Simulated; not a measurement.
## BaTe, pressure series

Consider BaTe in the rock salt structure (space group Fm-3m, No. 225).

```
CELL_PARAMETERS angstrom
      0.00000     3.53236     3.53236
      3.53236     0.00000     3.53236
      3.53236     3.53236     0.00000
ATOMIC_POSITIONS crystal
  Ba 0.00000 0.00000 0.00000
  Te 0.50000 0.50000 0.50000
```

Cell and atoms are relaxed at each pressure.

All numbers come from plane-wave PAW DFT at the PBE level (unnamed code 420 eV), scalar-relativistic without spin-orbit coupling.

| variant | lattice parameter a | width of the top valence band | smallest direct gap | band gap |
|---|---|---|---|---|
| base | 7.065 Å | 1.01 eV | 2.01 eV | 1.66 eV |
| pressure −2 GPa | 7.265 Å | 0.88 eV | 2.14 eV | 1.79 eV |
| pressure −1 GPa | 7.154 Å | 0.95 eV | 2.08 eV | 1.72 eV |
| pressure 0.3 GPa | 7.041 Å | 1.03 eV | 1.99 eV | 1.64 eV |
| pressure 0.7 GPa | 7.010 Å | 1.06 eV | 1.96 eV | 1.61 eV |
| pressure 1.5 GPa | 6.954 Å | 1.10 eV | 1.91 eV | 1.56 eV |
| pressure 3 GPa | 6.863 Å | 1.18 eV | 1.82 eV | 1.47 eV |
| pressure 5 GPa | 6.762 Å | 1.27 eV | 1.70 eV | 1.36 eV |
| pressure 7.5 GPa | 6.658 Å | 1.38 eV | 1.56 eV | 1.24 eV |
| pressure 10 GPa | 6.571 Å | 1.48 eV | 1.42 eV | 1.12 eV |

With Te present, leaving out spin-orbit coupling can change the band edges. Load acts through the strain it causes; cell and atoms are relaxed under it. No phonon test of stability was made. Competing high-pressure phases were not computed.
